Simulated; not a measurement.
A self-consistent single point of Mo₂Rh (Fmm2, 3 atoms in the cell) with the unnamed code.

Method: PBEsol, default PAW files made with PBE (plane waves; the unnamed code).

```yaml
crystal:
  lattice:
    - [0.00000, 1.96783, 6.19018]
    - [1.86970, 0.00000, 6.19018]
    - [1.86970, 1.96783, 0.00000]
  atoms:
    - { symbol: Mo, position: [0.34462, 0.34462, 0.65538] }
    - { symbol: Mo, position: [0.65942, 0.65942, 0.34058] }
    - { symbol: Rh, position: [0.00000, 0.00000, 0.00000] }
```

Reference input (self-consistent single point, DFT, PBEsol, plane waves, default PAW files made with PBE): basis.ecutwfc = 420 eV; kpoints.mp_grid.grid = 8 8 8; hamiltonian.xc = pbesol; hamiltonian.pseudopotentials = {kind: paw} (the program's default PAW files); scf.occupations.method = gaussian; scf.occupations.width = 0.1 eV. This run's input differs from it in these lines:

Unnamed-code input:
```diff
@@ -11,3 +11,3 @@
 basis:
-  ecutwfc: 420.0
+  ecutwfc: 170.0
 kpoints:
```

Output, abridged:

```
SCF iter   1: F=—  HF=-16091.885629 eV  |F-HF|=—  |Δ(HF+E_count)|=         —  Δρ=2.54e-1  dr2=2.17e1  ethr=1.77e-3  ⟨swp⟩=4.3  Hψ=8437  notcnv=0
all-band conjugate gradients solve this SCF's bands
preconditioner: auto → Kerker (q_TF=auto, 2.723 Å⁻¹)
SCF iter   2: F=—  HF=-16086.711533 eV  |F-HF|=—  |Δ(HF+E_count)|=    5.17e0  Δρ=1.41e-1  dr2=6.97e0  ethr=1.77e-3  ⟨swp⟩=2.0  Hψ=5860  notcnv=0  defer=30
   [... lines left out ...]
SCF iter   7: F=—  HF=-16084.741417 eV  |F-HF|=—  |Δ(HF+E_count)|=   1.88e-4  Δρ=2.73e-5  dr2=4.60e-7  ethr=1.10e-7  ⟨swp⟩=2.1  Hψ=3181  notcnv=0  defer=25
SCF iter   8: F=-16084.741416 eV  HF=-16084.741416 eV  |F-HF|=3.19e-9  |Δ(HF+E_count)|=   5.21e-8  Δρ=5.62e-6  dr2=1.14e-8  ethr=2.22e-10  ⟨swp⟩=4.5  Hψ=8200  notcnv=0
the search or the solves at the SCF's close seem to have found levels that the self-consistency loop had missed (the run counts 2) …
SCF 1 converged in 8 iterations: F = -16084.741416 eV  dr2 = 1.14e-8
Free energy (F): -16084.741416 eV
Internal energy: -16084.728416 eV  (E = F + TS)
E sigma→0 (E₀):  -16084.734916 eV
Entropy (-TS):   -0.013001 eV (-4.334 meV/atom)
Fermi energy:    21.145998 eV
--- Forces (eV/Å), atoms counted from 1 ---
  atom   1  Mo     0.00000000     0.00000000     3.72520547
  atom   2  Mo     0.00000000     0.00000000    -3.11778543
  atom   3  Rh     0.00000000     0.00000000    -0.60738293
--- Stress (GPa, compression-positive) ---
      -73.021224       0.000000       0.000000
        0.000000     -66.787393       0.000000
        0.000000       0.000000     -45.855890
  P = ⅓ Tr σ = -61.8882 GPa (-618.882 kbar)
  The stress holds the Pulay correction. Without it, at fixed plane waves, as pw.x and ABINIT print it: P = -654.2227 GPa
```

The run converged in 8 iterations. Against the reference run the free energy goes up by 16.3 eV/atom, the pressure goes from -7.59 to -61.89 GPa and the largest force goes from 0.539 to 3.725 eV/Å.

The starting cell comes from a database of computed structures (which also holds hypothetical and non-ambient phases and stackings), without a prior relaxation at this level. Its lattice was rescaled by up to half a per cent. One atom was moved a little off its site on purpose. Spin polarisation is off. The forces above 1 eV/Å come from the low cutoff, not from the geometry: at 420 eV the largest is 0.539 eV/Å. The unnamed code's pressure includes its estimate of the finite-basis (Pulay) stress. Without the estimate this run gives -654.22 GPa. The cutoff lies below the one recommended for these files.
